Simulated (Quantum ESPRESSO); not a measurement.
## A self-consistent single point of Hf5Sn3 (P6_3/mcm, 16 atoms in the cell) with Quantum ESPRESSO

Method: PBEsol, GBRV 1.5 ultrasoft (PBESOL) pseudopotentials (plane waves; Quantum ESPRESSO).

Input:

```fortran
&CONTROL
 calculation = 'scf'
 prefix = 'run'
 outdir = './work'
 pseudo_dir = './'
 verbosity = 'high'
 tprnfor = .true.
 tstress = .true.
/
&SYSTEM
 ibrav = 4
 celldm(1) = 15.856691734
 celldm(3) = 0.69395781973
 nat = 16
 ntyp = 2
 ecutwfc = 40
 ecutrho = 320
 occupations = 'smearing'
 smearing = 'marzari-vanderbilt'
 degauss = 0.0073499
/
&ELECTRONS
 conv_thr = 1.0d-10
 mixing_beta = 0.3
/
ATOMIC_SPECIES
Hf   178.4900  hf_pbesol_v1.uspp.F.UPF
Sn   118.7100  sn_pbesol_v1.4.uspp.F.UPF
ATOMIC_POSITIONS {angstrom}
Hf    0.000000000    4.844546054    0.000000000
Hf    4.195499953    2.422273027    2.911500000
Hf    4.195499953    2.422273027    0.000000000
Hf    0.000000000    4.844546054    2.911500000
Sn    5.034599943    0.000000000    1.455750000
Sn    2.517299972    4.360091449    4.367250000
Sn   -2.517299972    4.360091449    1.455750000
Sn    3.356399962    0.000000000    4.367250000
Sn    1.678199981    2.906727633    1.455750000
Sn   -1.678199981    2.906727633    4.367250000
Hf    1.929929978    0.000000000    1.455750000
Hf    0.964964989    1.671368389    4.367250000
Hf   -0.964964989    1.671368389    1.455750000
Hf    6.461069927    0.000000000    4.367250000
Hf    3.230534964    5.595450693    1.455750000
Hf   -3.230534964    5.595450693    4.367250000
K_POINTS {automatic}
4 4 5  0 0 0
```

Output, abridged:

```
     G-vector sticks info
     --------------------
     sticks:   dense  smooth     PW     G-vecs:    dense   smooth      PW
     Sum        5551    2773    769               231597    81933   11963

     bravais-lattice index     =            4
     lattice parameter (alat)  =      15.8567  a.u.
     unit-cell volume          =    2396.0808 (a.u.)^3
     number of atoms/cell      =           16
     number of atomic types    =            2
     number of electrons       =       204.00
     number of Kohn-Sham states=          122
     kinetic-energy cutoff     =      40.0000  Ry
     charge density cutoff     =     320.0000  Ry
     scf convergence threshold =      1.0E-10
     mixing beta               =       0.3000
     number of iterations used =            8  plain     mixing
     Exchange-correlation= SLA  PW   PSX  PSC
                           (   1   4  10   8   0   0   0)

     crystal axes: (cart. coord. in units of alat)
               a(1) = (   1.000000   0.000000   0.000000 )
               a(2) = (  -0.500000   0.866025   0.000000 )
               a(3) = (   0.000000   0.000000   0.693958 )

     reciprocal axes: (cart. coord. in units 2 pi/alat)
               b(1) = (  1.000000  0.577350 -0.000000 )
               b(2) = (  0.000000  1.154701  0.000000 )
               b(3) = (  0.000000 -0.000000  1.441010 )

     ./hf_pbesol_v1.uspp.F.UPF
     Pseudo is Ultrasoft + core correction, Zval = 12.0
     Using radial grid of  921 points,  8 beta functions with:
     Q(r) pseudized with  6 coefficients,  rinner =    1.200   1.200   1.200
                                                       1.200   1.200   1.200
                                                       1.200

     ./sn_pbesol_v1.4.uspp.F.UPF
     Pseudo is Ultrasoft + core correction, Zval = 14.0
     Using radial grid of  891 points,  6 beta functions with:
   [... lines left out ...]
                       cart. coord. in units 2pi/alat
        k(    1) = (   0.0000000   0.0000000   0.0000000), wk =   0.0250000
        k(    2) = (   0.0000000   0.0000000   0.2882020), wk =   0.0500000
        k(    3) = (   0.0000000   0.0000000   0.5764039), wk =   0.0500000
        k(    4) = (   0.0000000   0.2886751   0.0000000), wk =   0.1500000
        k(    5) = (   0.0000000   0.2886751   0.2882020), wk =   0.3000000
        k(    6) = (   0.0000000   0.2886751   0.5764039), wk =   0.3000000
        k(    7) = (   0.0000000  -0.5773503   0.0000000), wk =   0.0750000
        k(    8) = (   0.0000000  -0.5773503   0.2882020), wk =   0.1500000
        k(    9) = (   0.0000000  -0.5773503   0.5764039), wk =   0.1500000
        k(   10) = (   0.2500000   0.4330127   0.0000000), wk =   0.1500000
        k(   11) = (   0.2500000   0.4330127   0.2882020), wk =   0.3000000
        k(   12) = (   0.2500000   0.4330127   0.5764039), wk =   0.3000000

     Dense  grid:   231597 G-vectors     FFT dimensions: (  96,  96,  64)

     Smooth grid:    81933 G-vectors     FFT dimensions: (  64,  64,  48)

     Initial potential from superposition of free atoms

     starting charge     177.9997, renormalised to     204.0000

     negative rho (up, down):  1.228E+00 0.000E+00
     Self-consistent Calculation

     iteration #  1     ecut=    40.00 Ry     beta= 0.30
     Davidson diagonalization with overlap

---- Real-time Memory Report at c_bands before calling an iterative solver
          1508 MiB given to the printing process from OS
           420 MiB allocation reported by mallinfo(arena+hblkhd)
------------------
     ethr =  1.00E-02,  avg # of iterations =  3.0

     negative rho (up, down):  1.158E+00 0.000E+00

     total energy              =   -2533.75451882 Ry
     estimated scf accuracy    <      56.90837304 Ry

     iteration #  2     ecut=    40.00 Ry     beta= 0.30
     Davidson diagonalization with overlap

---- Real-time Memory Report at c_bands before calling an iterative solver
          1831 MiB given to the printing process from OS
           465 MiB allocation reported by mallinfo(arena+hblkhd)
------------------
     ethr =  1.00E-02,  avg # of iterations =  4.2

     negative rho (up, down):  1.134E+00 0.000E+00

     total energy              =   -2536.48463975 Ry
   [... lines left out ...]
     estimated scf accuracy    <       8.87014180 Ry

   [... 13 blocks of this kind left out ...]

     iteration # 17     ecut=    40.00 Ry     beta= 0.30
     Davidson diagonalization with overlap

---- Real-time Memory Report at c_bands before calling an iterative solver
          1860 MiB given to the printing process from OS
           485 MiB allocation reported by mallinfo(arena+hblkhd)
------------------
     ethr =  6.53E-13,  avg # of iterations =  6.8

     negative rho (up, down):  1.114E+00 0.000E+00

     total energy              =   -2539.29083765 Ry
     estimated scf accuracy    <          1.0E-10 Ry

     iteration # 18     ecut=    40.00 Ry     beta= 0.30
     Davidson diagonalization with overlap

---- Real-time Memory Report at c_bands before calling an iterative solver
          1860 MiB given to the printing process from OS
           485 MiB allocation reported by mallinfo(arena+hblkhd)
------------------
     ethr =  1.00E-13,  avg # of iterations =  4.3

     negative rho (up, down):  1.114E+00 0.000E+00
     End of self-consistent calculation

          k = 0.0000 0.0000 0.0000 ( 10259 PWs)   bands (ev):

   -48.1017 -48.0920 -48.0920 -48.0915 -48.0870 -48.0870 -47.4189 -47.4188
   -47.3594 -47.3594 -16.8362 -16.8128 -16.7763 -16.7671 -16.7671 -16.7281
   -16.7281 -16.7177 -16.7177 -16.6650 -16.6650 -16.6555 -16.6294 -16.6294
   -16.6289 -16.6229 -16.6229 -16.6048 -16.4943 -16.4805 -16.1958 -16.1958
   -16.1924 -16.1924 -16.0874 -16.0874 -16.0864 -16.0864 -15.5759 -15.5738
    -6.6459  -6.6367  -6.6343  -6.6342  -6.6342  -6.6268  -6.6262  -6.6262
    -6.6186  -6.6186  -6.6114  -6.6114  -6.5912  -6.5912  -6.5894  -6.5894
    -6.5887  -6.5887  -6.5815  -6.5815  -6.5764  -6.5670  -6.5670  -6.5611
    -6.5563  -6.5563  -6.5523  -6.5512  -6.5512  -6.5389   4.0570   5.9369
     5.9369   7.0128   7.0128   7.3590   8.5511   9.6751   9.9494  10.1309
    10.1309  10.8790  10.8790  11.1722  11.1722  12.0152  12.0152  12.3178
    12.4709  12.7040  12.7040  12.8895  12.8940  12.8940  12.9183  13.0678
    13.0746  13.0746  13.0995  13.6923  13.9172  13.9172  13.9218  14.4185
    14.4185  14.9192  14.9192  15.0422  15.5793  15.5793  15.6741  16.6162
    16.6162  16.6644  16.6644  16.9658  17.2454  17.2454  17.3394  17.3394
    17.7143  17.7649

     occupation numbers
     1.0000   1.0000   1.0000   1.0000   1.0000   1.0000   1.0000   1.0000
     1.0000   1.0000   1.0000   1.0000   1.0000   1.0000   1.0000   1.0000
     1.0000   1.0000   1.0000   1.0000   1.0000   1.0000   1.0000   1.0000
     1.0000   1.0000   1.0000   1.0000   1.0000   1.0000   1.0000   1.0000
     1.0000   1.0000   1.0000   1.0000   1.0000   1.0000   1.0000   1.0000
     1.0000   1.0000   1.0000   1.0000   1.0000   1.0000   1.0000   1.0000
     1.0000   1.0000   1.0000   1.0000   1.0000   1.0000   1.0000   1.0000
     1.0000   1.0000   1.0000   1.0000   1.0000   1.0000   1.0000   1.0000
     1.0000   1.0000   1.0000   1.0000   1.0000   1.0000   1.0000   1.0000
     1.0000   1.0000   1.0000   1.0000   1.0000   1.0000   1.0000   1.0000
     1.0000   1.0000   1.0000   1.0000   1.0000   1.0000   1.0000   1.0000
   [... lines left out ...]
     the Fermi energy is    14.3891 ev
!    total energy              =   -2539.29083765 Ry
   [... lines left out ...]
     atom    5 type  2   force =     0.00612574    0.00000000    0.00000000
     atom    6 type  2   force =     0.00306287    0.00530505    0.00000000
     atom    7 type  2   force =    -0.00306287    0.00530505    0.00000000
     atom    8 type  2   force =    -0.00612574    0.00000000   -0.00000000
     atom    9 type  2   force =    -0.00306287   -0.00530505    0.00000000
     atom   10 type  2   force =     0.00306287   -0.00530505    0.00000000
     atom   11 type  1   force =     0.02109794    0.00000000    0.00000000
     atom   12 type  1   force =     0.01054897    0.01827135    0.00000000
     atom   13 type  1   force =    -0.01054897    0.01827135    0.00000000
     atom   14 type  1   force =    -0.02109794   -0.00000000    0.00000000
     atom   15 type  1   force =    -0.01054897   -0.01827135   -0.00000000
     atom   16 type  1   force =     0.01054897   -0.01827135   -0.00000000

     Total force =     0.053813     Total SCF correction =     0.000005

     negative rho (up, down):  1.114E+00 0.000E+00
          total   stress  (Ry/bohr**3)                   (kbar)     P=      -50.13
  -0.00025318  -0.00000000   0.00000000          -37.24       -0.00        0.00
  -0.00000000  -0.00025318  -0.00000000           -0.00      -37.24       -0.00
   0.00000000  -0.00000000  -0.00051599            0.00       -0.00      -75.91

   JOB DONE.
```

The run converged in 18 iterations.

The starting cell comes from a database of published, mostly measured structures (it also holds non-ambient and calculated ones), without a prior relaxation at this level. With a pressure of about -5 GPa the cell is away from its equilibrium volume at this level.

Cost on one core of a shared machine: roughly 20 min.
